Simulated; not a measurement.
A periodic model of amorphous B₃₈N₃₂:

```
B19N16
1.0
    8.98421     0.00000     0.00000
    0.00000     8.98421     0.00000
    0.00000     0.00000     8.98421
B N
38 32
Direct
  0.28298   0.40959   0.27631
  0.85693   0.95637   0.58093
  0.50648   0.28466   0.40240
  0.99279   0.90032   0.26154
  0.89006   0.70617   0.39503
  0.60511   0.19236   0.99751
  0.98564   0.12788   0.37154
  0.86120   0.05014   0.06327
  0.96571   0.70529   0.65804
  0.96667   0.42724   0.96180
  0.13334   0.66215   0.85039
  0.42878   0.04606   0.77710
  0.66621   0.73412   0.83048
  0.14483   0.93324   0.76606
  0.02248   0.39910   0.25561
  0.01017   0.16214   0.89363
  0.38008   0.02304   0.19145
  0.30998   0.30861   0.11977
  0.79644   0.50693   0.19039
  0.34658   0.56923   0.02801
  0.60423   0.16559   0.71381
  0.93788   0.52574   0.72290
  0.13161   0.10231   0.15667
  0.52231   0.52735   0.25988
  0.12354   0.63919   0.32216
  0.69623   0.27333   0.21608
  0.76115   0.20326   0.49837
  0.54117   0.87595   0.37241
  0.45395   0.11709   0.46771
  0.31755   0.84686   0.94906
  0.72189   0.84999   0.13777
  0.46263   0.77072   0.15495
  0.71516   0.85640   0.95299
  0.62883   0.65872   0.34561
  0.69273   0.73529   0.58693
  0.53620   0.36143   0.04028
  0.85022   0.34498   0.73422
  0.88179   0.99247   0.76676
  0.72954   0.16533   0.09589
  0.42212   0.62146   0.15542
  0.64238   0.43777   0.15462
  0.02132   0.11580   0.04663
  0.28996   0.14875   0.13947
  0.79114   0.60816   0.32416
  0.93412   0.45802   0.12207
  0.67398   0.26572   0.37779
  0.43039   0.40713   0.34218
  0.55089   0.11852   0.86188
  0.99400   0.27773   0.33698
  0.38510   0.89282   0.08997
  0.92229   0.29332   0.86898
  0.85908   0.78333   0.54498
  0.73396   0.24811   0.65841
  0.86026   0.91553   0.17963
  0.08376   0.77693   0.73974
  0.03310   0.75504   0.32963
  0.30155   0.94813   0.82177
  0.86642   0.07705   0.47657
  0.44221   0.00168   0.34791
  0.26675   0.68410   0.93751
  0.03929   0.05201   0.77371
  0.67025   0.64778   0.71663
  0.48477   0.08782   0.62483
  0.08642   0.02423   0.29499
  0.38438   0.40689   0.00482
  0.60087   0.80153   0.23432
  0.81572   0.97050   0.91133
  0.15464   0.49558   0.31744
  0.03023   0.53595   0.85894
  0.58376   0.76955   0.48142
```

Methods: PBE, scalar-relativistic without spin-orbit coupling; r2SCAN, scalar-relativistic without spin-orbit coupling; HSE06, scalar-relativistic without spin-orbit coupling. Neutral PBE cell, which sets geometry, pressure and energy: sampling: a 2×2×2 Γ-centred mesh; Fermi-Dirac width 0.02 eV; no spin polarisation. The usual formal charges leave 18 electrons over, so the level spacing at the Fermi energy parts defect or band states and needn't be the band gap. Exact exchange is cut at the faces of this 9 Å cell, which leaves hybrid gaps a finite-size error.

A CHGNet melt-quench gave the starting glass, which DFT then relaxed. N atoms were pushed apart under 1.9 Å during the dynamics, to hinder bonds among them. The hot cell started wider than the set density and was brought back towards it in steps. It is the lowest in DFT energy of 2 quenches. It is a model cell: composition and starting density were chosen by hand, and all elements were melted together. No dispersion term was used. Its density started from a set value of 1.97 and ended at 1.97 g/cm³. The simulated quench (nominally 870 K/ps over its main leg) is rapid and tends to freeze in more defects than a deposited or slowly cooled glass has. A cell of this size samples the disorder only roughly. The volume was held where the preparation left it.

Question: Give the pressure, the energy against reference phases and the spacing of the highest filled and lowest empty levels.

Answer: 
The pressure on a 2×2×2 Γ-centred mesh is -1.5 kbar, the largest force and stress component on that mesh (the relaxation ran on the zone centre alone) is 0.19 eV/Å and 1.1 GPa and the energy relative to bulk hexagonal BN (AA') + alpha boron (lowest mix at this level among the phases computed, not always the ambient ones) is 0.646 eV/atom. The level spacing at the Fermi energy on a 2×2×2 Γ-centred mesh (PBE) is 1.08 eV. The level spacing at the Fermi energy at the zone centre (PBE) is 1.06 eV, the level spacing at the Fermi energy at the zone centre (r2SCAN) comes out as 1.34 eV and the level spacing at the Fermi energy at the zone centre (HSE06) comes out as 2.15 eV. The distance between the nearest levels spread over more than a fifth of the atoms or a third of the atoms of their main element (six at least) (PBE, zone centre) comes out as 1.06 eV.

Question: At PBE and the zone centre, how localised are the states just below and above the Fermi level (participation number: the atoms over which a state spreads)?

Answer: The highest filled state is spread over 21.6 atoms' worth, largest on N48, with weights by element (charge in smoothed Voronoi cells) N 0.57, B 0.43. The lowest empty state is spread over 24.3 atoms' worth, largest on B22, with weights by element (charge in smoothed Voronoi cells) B 0.72, N 0.28.

Cut-offs for bonds: B-B 1.97 Å, B-N 1.82 Å, N-N 1.70 Å. Two cations that share two anions don't count as bonded, nor two that share one unless they lie closer than B-B 1.80 Å.

Added carriers, by PBE, scalar-relativistic without spin-orbit coupling run with an electronic-structure code on the zone centre alone. Charged cells keep the cell fixed and stand in a uniform background, with no image correction, at a width of 0.01 eV; where the count is odd the moment is locked at 1 μB, unless the neutral cell bore moments. Each starts from the undistorted neutral geometry alone. PBE's self-interaction favours spread-out carriers, so it can miss traps that a hybrid finds.

Question: What happens at PBE when the cell takes an extra electron and the atoms relax?

Answer: Relaxation lowers the charged cell by 0.10 eV. The largest moves are N62 0.06 Å, N55 0.05 Å, B13 0.05 Å, B33 0.05 Å. The level that holds the added charge spreads over 24.0 atoms' worth, most on B33 (weight 0.09): a carrier spread over the cell. No bond crosses its cut-off with a change of over 0.15 Å. Made neutral again at that geometry, the cell lies +0.10 eV from the neutral start.

Question: What happens at PBE when the cell takes a hole and the atoms relax?

Answer: Relaxation lowers the charged cell by 0.14 eV. The largest moves are N68 0.09 Å, N65 0.07 Å, B1 0.07 Å, B18 0.06 Å. The level that was emptied spreads over 21.4 atoms' worth, most on B18 (weight 0.10): a carrier spread over the cell. No bond crosses its cut-off with a change of over 0.15 Å. Made neutral again at that geometry, the cell lies +0.22 eV from the neutral start.

A PBE run started with 1 μB on atoms that lack a bond or may hold spare charge lost its moments; other starts weren't tried.
